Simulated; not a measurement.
PbSe: response to strain

Take PbSe in the rock salt structure (space group Fm-3m, No. 225; a = 6.2178 Å) as the base. Axes: x, y, z lie along the cube axes.

Strains are applied to the cell and any free atomic positions relax; under biaxial strain the out-of-plane vector relaxes too.

Computed with PBE/PAW, no spin-orbit coupling.

Notes on the quantities. pressure: mean of the normal stresses, compression positive; energy relative to the base: free energy F.

| change | gap character | pressure | band gap | energy relative to the base |
|---|---|---|---|---|
| base | direct at L | -0.01 GPa | 0.43 eV | 0 meV/atom |
| biaxial strain −1.56 %, plane normal [001], relaxed out of plane | direct at N | ___ | 0.34 eV | +6.0 meV/atom |
| isotropic strain +0.57 % | direct at L | -0.77 GPa | 0.48 eV | +1.3 meV/atom |
| uniaxial strain ε_yy = +2.99 % | direct at N | -1.19 GPa | 0.50 eV | ___ |
| uniaxial strain ε_zz = −4.07 % | direct at N | 2.38 GPa | ___ | +21 meV/atom |

Problem. Complete the table.

Solution. 
- biaxial strain −1.56 %, plane normal [001], relaxed out of plane, pressure: 1.44 GPa
- uniaxial strain ε_yy = +2.99 %, energy relative to the base: +8.5 meV/atom
- uniaxial strain ε_zz = −4.07 %, band gap: 0.25 eV

Spin-orbit coupling, missing from these runs, lowers the gap of PbSe by an amount comparable to the gap itself, so the gaps here show trends with strain and shouldn't be set against measured ones. Stability against distortions was not tested. Labels are those of the standard path for the cell's own space group.
